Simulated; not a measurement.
Subject: the energy of the reaction as written. Reaction: 1/2 cell B → cell A. The sign is products less reactants.

Cell A: a sheet of composition Sn, 1 atom, square cell of 2.96 Å (8.8 Å²), symmetry P4/mmm, 0.0 Å thick under 16 Å of vacuum, in-plane vectors relaxed; planes from bottom to top: Sn; a model cell; spin state with PBE: run without spin, k-point mesh 22×22×1.
```
Sn
1.0
    2.96177     0.00000     0.00000
    0.00000     2.96177     0.00000
    0.00000     0.00000    16.00000
Sn
1
Direct
  0.00000   0.00000   0.50000
```

Cell B: a sheet of composition Sn2 laid out as a (111) plane of Sn (grey tin, Fd-3m), 2 atoms, hexagonal cell of 4.71 Å (19.2 Å²), symmetry P-3m1, 0.8 Å thick under 16 Å of vacuum, in-plane vectors held at the crystal's; planes from bottom to top: Sn × 2; all atoms within 0.5 Å of the crystal's sites, so no reconstruction; a model cell; spin state with PBE: run without spin, k-point mesh 11×11×1.
```
CELL_PARAMETERS angstrom
      4.70569     0.00000     0.00000
     -2.35284     4.07524     0.00000
      0.00000     0.00000    16.85467
ATOMIC_POSITIONS crystal
  Sn 0.33333 0.66667 0.52479
  Sn 0.66667 0.33333 0.47521
```

Computed with an electronic-structure code (plane waves, PAW), the program's default PAW set, cutoff 420 eV, 500 eV for r2SCAN. The structures are at rest with PBE, within the held lattices; other levels are single points on them. Neutral cells; Fermi-Dirac smearing of at most 0.10 eV in the solids, energies taken to zero width. The lattices are those relaxed with PBE or held as stated, so at other levels the solids can be strained, which adds to the spread. A dispersion term (D3(BJ), or D4 for r2SCAN) was computed beside these levels and is taken off wherever the name lacks it. No zero-point or thermal terms. Spin-orbit coupling is left out. The cells' k-point meshes differ in density, so the last digit is unsettled. Cell A holds one atom, so it can't buckle; larger cells of this sheet, which may lie lower, weren't tried. Cell B has symmetry P-3m1 and got no random move, so less symmetric positions, which may lie lower, weren't tried.

Task: What value does r2SCAN give?

Result: 0.16 eV, for 1/2 cell B → cell A.

Task: List the value at the remaining levels and say how far they part.

Result: 
| Method | value (eV) | less r2SCAN |
|---|---|---|
| PBE | 0.12 | -0.04 |

Both levels put cell B lower per atom, r2SCAN by somewhat more than PBE.

The program is a code for electronic structure.
